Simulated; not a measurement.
By hand: formation energy of Mg3SnO (anti-perovskite, Pm-3m) from the elements

Consider the formation energy of Mg3SnO (anti-perovskite, Pm-3m) from the elements. Reaction: Sn (white tin) + 3 Mg (hcp) + 1/2 O2 (gas) → Mg3SnO (anti-perovskite). A negative value means that the right-hand side lies lower. The value is per atom of the solid.

Mg3SnO (anti-perovskite, Pm-3m), 5 atoms in the cell; this is a structure built by hand that this text hasn't matched to a measured one. Conventional cell: a = b = c = 4.3924 Å, α = β = γ = 90.00°.

The program with PAW potentials; structures come from PBE relaxations, nuclei static, no net charge. The program runs with its default PAW set. Other levels take these structures. The lattices are those relaxed with PBE, so at other levels the solids can be strained, which adds to the spread. A dispersion term (D3(BJ), or D4 for r2SCAN) was computed beside these levels and is taken off wherever the name lacks it. The runs are scalar-relativistic, without spin-orbit coupling.

Total energies of the cells in eV, at zero smearing width. They compare only within one column; the weights balance every element.

```json
[
 {"cell": "Mg3SnO (anti-perovskite)", "atoms": "5", "weight": "+2", "PBE": "-12365.71898", "PBE+D3(BJ)": "-12367.31376"},
 {"cell": "Sn (white tin)", "atoms": "2", "weight": "−1", "PBE": "-12048.34329", "PBE+D3(BJ)": "-12049.08740"},
 {"cell": "Mg (hcp)", "atoms": "2", "weight": "−3", "PBE": "-3847.60604", "PBE+D3(BJ)": "-3848.17274"},
 {"cell": "O2 (gas)", "atoms": "2", "weight": "−1", "PBE": "-1129.93688", "PBE+D3(BJ)": "-1129.94420"}
]
```

PBE: 2 × (-12365.71898) − (-12048.34329) − 3 × (-3847.60604) − (-1129.93688) = -10.340 eV; dividing by 10 atoms gives -1.03 eV/atom.

PBE+D3(BJ): 2 × (-12367.31376) − (-12049.08740) − 3 × (-3848.17274) − (-1129.94420) = -11.078 eV; dividing by 10 atoms gives -1.11 eV/atom.

What follows from the PBE value: A formula unit of Mg3SnO has 5 atoms, so it forms with -1.0340 × 5 = -5.170 eV, or -498.8 kJ/mol at 96.485 kJ/mol per eV.
